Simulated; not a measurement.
A self-consistent single point of a (100) slab of AlP (cut from a parent of space group no. 216; 8 atoms in the cell) with the unnamed code.

Computed with PBE, harder PAW files (source: dft) (plane waves; the unnamed code).

```xyz
8
Lattice="3.8700 0.0000 0.0000 -3.8700 3.8700 0.0000 0.0000 0.0000 23.5777" Properties=species:S:1:pos:R:3 pbc="T T T"
Al    -0.0235    -0.0082    11.1204
Al    -1.9268     1.9367     8.3841
Al     0.0174     0.0152    16.5524
Al    -1.9061     1.9407    13.7952
P      0.0006     1.9588     7.0516
P      1.9550     0.0199     9.7495
P     -0.0239     1.8880    12.4536
P      1.9073    -0.0112    15.2039
```

Reference input (self-consistent single point, DFT, PBE, plane waves, harder PAW files (source: dft)): basis.ecutwfc = 900 eV; kpoints.mp_grid.grid = 8 6 1; hamiltonian.xc = pbe; hamiltonian.pseudopotentials = {kind: paw, source: dft}; scf.occupations.method = cold; scf.occupations.width = 0.05 eV. This run's input differs from it in these lines:

Unnamed-code input:
```diff
@@ -18,3 +18,3 @@
 kpoints:
-  mp_grid: { grid: [8, 6, 1] }
+  mp_grid: { grid: [10, 7, 1] }
 hamiltonian:
@@ -23,3 +23,3 @@
 scf:
-  occupations: { method: cold, width: 0.05 }
+  occupations: { method: cold, width: 0.3 }
 output:
```

Output (repeated stretches shortened):

```
SCF iter   1: F=—  HF=-12750.093513 eV  |F-HF|=—  |Δ(HF+E_count)|=         —  Δρ=3.58e-2  dr2=4.55e1  ethr=3.10e-3  ⟨swp⟩=9.2  Hψ=7397  notcnv=0
all-band conjugate gradients solve this SCF's bands
preconditioner: auto → LDOS
SCF iter   2: F=—  HF=-12748.624465 eV  |F-HF|=—  |Δ(HF+E_count)|=    1.47e0  S|Δr|=    0.00e0  Δρ=2.12e-2  dr2=2.44e1  ethr=3.10e-3  ⟨swp⟩=4.4  Hψ=3053  notcnv=0  defer=62
   [... lines left out ...]
SCF iter  10: F=—  HF=-12747.541385 eV  |F-HF|=—  |Δ(HF+E_count)|=   1.03e-6  S|Δr|=    0.00e0  Δρ=8.89e-6  dr2=1.95e-6  ethr=9.95e-8  ⟨swp⟩=1.0  Hψ=1374  notcnv=0  defer=57
SCF iter  11: F=—  HF=-12747.541385 eV  |F-HF|=—  |Δ(HF+E_count)|=   8.57e-9  S|Δr|=    0.00e0  Δρ=3.62e-6  dr2=2.43e-7  ethr=3.04e-9  ⟨swp⟩=2.4  Hψ=1844  notcnv=0  defer=57
SCF iter  12: F=-12747.541385 eV  HF=-12747.541385 eV  |F-HF|=2.53e-8  |Δ(HF+E_count)|=   1.67e-8  S|Δr|=    0.00e0  Δρ=1.44e-6  dr2=3.21e-8  ethr=1.56e-10  ⟨swp⟩=21.0  Hψ=8647  notcnv=0
SCF 1 converged in 12 iterations: F = -12747.541385 eV  dr2 = 3.21e-8
Stability not checked (fill_not_monotonic)
Free energy (F): -12747.541385 eV
Internal energy: -12747.564480 eV  (E = F + TS)
E sigma→0 (E₀):  -12747.549083 eV
Entropy (-TS):   0.023095 eV (2.887 meV/atom)
Fermi energy:    -0.005642 eV
--- Forces (eV/Å), atoms counted from 1 ---
  atom   1  Al     0.35122443    -0.35032077    -0.70966171
  atom   2  Al    -0.07492473     0.15221581    -0.34829513
  atom   3  Al    -0.40014329     0.00641171     0.36017072
  atom   4  Al    -0.52005182    -0.14998424     0.12166485
   [... lines left out ...]
  atom   8  P      0.44895804     0.08351185    -0.24940562
--- Stress (GPa, compression-positive) ---
        0.768724      -0.018351      -0.287719
       -0.018351      -0.622654       0.193253
       -0.287719       0.193253       0.983307
  P = ⅓ Tr σ = 0.3765 GPa (3.765 kbar)
  The stress holds the Pulay correction. Without it, at fixed plane waves, as pw.x and ABINIT print it: P = 0.3743 GPa
```

The run converged in 12 iterations. Against the reference run the free energy rises by 2.5 meV/atom and the largest force hardly changes (0.869 to 0.866 eV/Å).

The starting cell comes from a database of computed structures (which also holds hypothetical and non-ambient phases and stackings), without a prior relaxation at this level. The slab is cut from that crystal, and its faces are unrelaxed. Its atoms were displaced at random. Spin polarisation is off, though cut faces can carry moments; the slab shows no gap. The two faces of this cut differ, and no dipole correction was used.

Cost on one core of a shared machine: roughly 2 min.
